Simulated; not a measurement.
Subject: the energy change from cell B to cell A (1 Cu replaced by Ag, in a slab cell with 71 atoms a plane). Reaction: cell B + Ag (fcc) → cell A + Cu (fcc). A negative value means that the right-hand side lies lower.

Cell A: a layer of BN (P6₃/mmc), 72 atoms, hexagonal cell of 15.04 Å (195.9 Å²), symmetry P3m1 within 0.02 Å, 2.3 Å thick under 15 Å of vacuum, in-plane vectors held at the crystal's; planes from bottom to top: B35N36 | Ag, its two faces unlike (dipole correction applied); added, foreign or displaced atoms, above the top plane: AgN3 bound through N to 2 B at 1.43 Å; spin state with PBE: parallel moments, net moment 2.0 μB a cell, k-point mesh 2×2×1.
```xyz
72
Lattice="15.0388 0.0000 0.0000 -7.5194 13.0240 0.0000 0.0000 0.0000 17.3789" Properties=species:S:1:pos:R:3 pbc="T T T"
B     -0.0064     1.4398     7.9502
N      1.2513     0.7249     7.9828
B     -1.2645     3.6150     7.9864
N     -0.0175     2.8780     8.0682
B     -2.5186     5.7920     7.9415
N     -1.2793     5.0635     8.0636
B     -3.7618     7.9615     7.8992
N     -2.5092     7.2388     7.9724
B     -5.0163    10.1312     7.8836
N     -3.7632     9.4080     7.8942
B     -6.2680    12.3026     7.9062
N     -5.0162    11.5780     7.8969
B      2.5030     1.4525     8.0897
N      3.7545     0.7252     7.9790
B      1.2183     3.5829     8.3858
N      2.5033     2.8870     8.3284
B     -0.0509     5.7815     8.3804
N      1.0408     4.9468     8.7590
B     -1.2533     7.9588     8.0793
N     -0.0113     7.2420     8.3191
B     -2.5098    10.1297     7.8996
N     -1.2575     9.4064     7.9693
B     -3.7646    12.3031     7.9037
N     -2.5111    11.5781     7.8618
B      5.0120     1.4406     7.9435
N      6.2625     0.7230     7.8153
B      3.7883     3.5828     8.3880
N      5.0230     2.8779     8.0641
N      3.9699     4.9442     8.7698
B      1.2337     8.0067     8.3789
N      2.5028     7.4828     8.7609
B     -0.0092    10.1376     7.9351
N      1.2411     9.4283     8.0553
B     -1.2586    12.3012     7.8199
N     -0.0055    11.5794     7.8100
B      7.5147     1.4484     7.7722
N      8.7681     0.7245     7.7200
B      6.2696     3.6151     7.9799
N      7.5157     2.8954     7.8090
B      5.0575     5.7809     8.3825
N      6.2846     5.0632     8.0589
B      3.7724     8.0063     8.3789
N      5.0168     7.2410     8.3174
B      2.5032    10.1392     7.9749
N      3.7646     9.4281     8.0565
B      1.2489    12.3011     7.7695
N      2.5029    11.5783     7.8065
B     10.0221     1.4484     7.7160
N     11.2761     0.7244     7.7286
B      8.7687     3.6204     7.7729
N     10.0220     2.8963     7.7248
B      7.5240     5.7917     7.9358
N      8.7707     5.0673     7.8126
B      6.2592     7.9582     8.0769
N      7.5147     7.2383     7.9668
B      5.0156    10.1373     7.9390
N      6.2636     9.4059     7.9709
B      3.7573    12.3010     7.7755
N      5.0113    11.5792     7.8178
B     12.5296     1.4476     7.7831
N     13.7817     0.7224     7.8259
B     11.2753     3.6202     7.7787
N     12.5281     2.8951     7.8188
B     10.0220     5.7921     7.8199
N     11.2734     5.0675     7.8173
B      8.7674     7.9612     7.8949
N     10.0223     7.2383     7.8577
B      7.5160    10.1291     7.8992
N      8.7696     9.4077     7.8902
B      6.2647    12.3003     7.8274
N      7.5173    11.5775     7.8647
Ag     2.5015     5.7935     9.9731
```

Cell B: a layer of BN (P6₃/mmc), 72 atoms, hexagonal cell of 15.04 Å (195.9 Å²), symmetry P3m1 within 0.02 Å, 1.7 Å thick under 15 Å of vacuum, in-plane vectors held at the crystal's; planes from bottom to top: B35N36 | Cu, its two faces unlike (dipole correction applied); added, foreign or displaced atoms, above the top plane: CuN3 bound through N to 2 B at 1.43 Å; spin state with PBE: parallel moments, net moment 2.0 μB a cell, k-point mesh 2×2×1.
```xyz
72
Lattice="15.0388 0.0000 0.0000 -7.5194 13.0240 0.0000 0.0000 0.0000 16.8618" Properties=species:S:1:pos:R:3 pbc="T T T"
B     -0.0074     1.4389     7.9466
N      1.2515     0.7258     7.9677
B     -1.2667     3.6135     7.9942
N     -0.0197     2.8759     8.0702
B     -2.5203     5.7914     7.9433
N     -1.2820     5.0623     8.0679
B     -3.7614     7.9614     7.8913
N     -2.5085     7.2382     7.9634
B     -5.0165    10.1313     7.8728
N     -3.7633     9.4078     7.8818
B     -6.2681    12.3032     7.8944
N     -5.0165    11.5783     7.8838
B      2.5030     1.4543     8.0700
N      3.7545     0.7257     7.9675
B      1.2143     3.5814     8.3687
N      2.5031     2.8912     8.2978
B     -0.0542     5.7784     8.3667
N      1.0542     4.9540     8.7439
B     -1.2518     7.9578     8.0656
N     -0.0075     7.2395     8.2941
B     -2.5098    10.1293     7.8920
N     -1.2570     9.4059     7.9634
B     -3.7648    12.3031     7.8942
N     -2.5113    11.5777     7.8578
B      5.0134     1.4388     7.9459
N      6.2636     0.7222     7.8268
B      3.7918     3.5812     8.3690
N      5.0258     2.8758     8.0698
N      3.9520     4.9537     8.7450
B      1.2344     8.0105     8.3657
N      2.5028     7.4631     8.7426
B     -0.0100    10.1395     7.9423
N      1.2407     9.4317     8.0660
B     -1.2587    12.3008     7.8276
N     -0.0056    11.5807     7.8247
B      7.5157     1.4475     7.7928
N      8.7688     0.7249     7.7452
B      6.2727     3.6135     7.9937
N      7.5177     2.8947     7.8293
B      5.0601     5.7783     8.3670
N      6.2879     5.0622     8.0680
B      3.7713     8.0103     8.3657
N      5.0132     7.2393     8.2941
B      2.5029    10.1428     7.9913
N      3.7652     9.4316     8.0665
B      1.2486    12.3023     7.7916
N      2.5030    11.5805     7.8279
B     10.0224     1.4486     7.7390
N     11.2759     0.7249     7.7463
B      8.7700     3.6200     7.7921
N     10.0224     2.8961     7.7456
B      7.5262     5.7914     7.9429
N      8.7721     5.0670     7.8247
B      6.2576     7.9577     8.0658
N      7.5143     7.2381     7.9633
B      5.0158    10.1395     7.9432
N      6.2628     9.4058     7.9639
B      3.7573    12.3024     7.7924
N      5.0115    11.5807     7.8260
B     12.5290     1.4475     7.7942
N     13.7811     0.7222     7.8281
B     11.2747     3.6200     7.7929
N     12.5270     2.8947     7.8306
B     10.0223     5.7921     7.8262
N     11.2726     5.0670     7.8253
B      8.7672     7.9614     7.8910
N     10.0223     7.2385     7.8557
B      7.5156    10.1293     7.8922
N      8.7691     9.4077     7.8815
B      6.2645    12.3009     7.8286
N      7.5171    11.5777     7.8583
Cu     2.5030     5.7907     9.4716
```

Reference: Cu (fcc, Fm-3m), 1 atom in the cell; spin state with PBE: run without spin, k-point mesh 28×28×28 on the run's own vectors. Conventional cell: a = 3.563 Å, b = 3.563 Å, c = 3.563 Å, α = 90.00°, β = 90.00°, γ = 90.00°.

Reference: Ag (fcc, Fm-3m), 1 atom in the cell, k-point mesh 26×26×26 on the run's own vectors. Conventional cell: a = b = c = 4.0728 Å, α = β = γ = 90.00°.

Computed with an electronic-structure code (plane waves, PAW), the program's default PAW set, cutoff 420 eV, 500 eV for r2SCAN. The structures are at rest with PBE+D3(BJ), within the held lattices; other levels are single points on them. Neutral cells; Fermi-Dirac smearing of at most 0.10 eV in the solids, energies taken to zero width. The lattices are those relaxed with PBE+D3(BJ), so at other levels the solids can be strained, which adds to the spread. Larger cells are relaxed from a start prepared with the learned potential CHGNet, on a coarser mesh till forces fall under 0.03 eV/Å, which some starts already meet. A dispersion term (D3(BJ), or D4 for r2SCAN) was computed beside these levels and is taken off wherever the name lacks it. No zero-point or thermal terms. No structure search was made; lower ones may exist. No Hubbard U is applied. Spin states are those reached from the starting moments, not proven ground states. No correction for cell size.

Task: Give the value at the level r2SCAN.

Result: 1.78 eV, for cell B + Ag (fcc) → cell A + Cu (fcc).

Task: What do the other levels give, and how wide is the spread?

Result: 
| Level | value (eV) | less r2SCAN |
|---|---|---|
| PBE | 1.57 | -0.21 |
| PBE+D3(BJ) | 1.52 | -0.26 |
| r2SCAN+D4 | 1.77 | -0.01 |

The levels shown span 0.26 eV, from PBE+D3(BJ) (1.52) to r2SCAN (1.78).

The program is an electronic-structure code.
